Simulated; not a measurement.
# Pressure series in Ca(OH)2

Base system: Ca(OH)2 (space group P-3m1, No. 164; a = 3.5612 Å, c = 4.7677 Å; layered).

Cell and atoms are relaxed at each pressure.

Level of theory: PBEsol, no SOC.

Computed cases, in order: pressure −2 GPa; pressure −1 GPa; 0 GPa (base); pressure 1.8 GPa; pressure 4.2 GPa; pressure 9 GPa; pressure 18 GPa; pressure 30 GPa; pressure 45 GPa; pressure 60 GPa.

Between which two neighbouring cases does the gap turn between direct and indirect?

Between pressure 9 GPa (4.83 eV, direct at Γ) and pressure 18 GPa (5.25 eV, indirect, Γ → M). The whole series: pressure −2 GPa: 3.86 eV, direct at Γ; pressure −1 GPa: 4.07 eV, direct at Γ; 0 GPa (base): 4.19 eV, direct at Γ; pressure 1.8 GPa: 4.36 eV, direct at Γ; pressure 4.2 GPa: 4.54 eV, direct at Γ; pressure 9 GPa: 4.83 eV, direct at Γ; pressure 18 GPa: 5.25 eV, indirect, Γ → M; pressure 30 GPa: 4.92 eV, indirect, K → M; pressure 45 GPa: 4.57 eV, indirect, K → M; pressure 60 GPa: 4.28 eV, indirect, K → M.

Load acts through the strain it causes; cell and atoms are relaxed under it. No phonon test of stability was made. No other phases were tried under pressure. No dispersion term is included in the PBEsol runs.
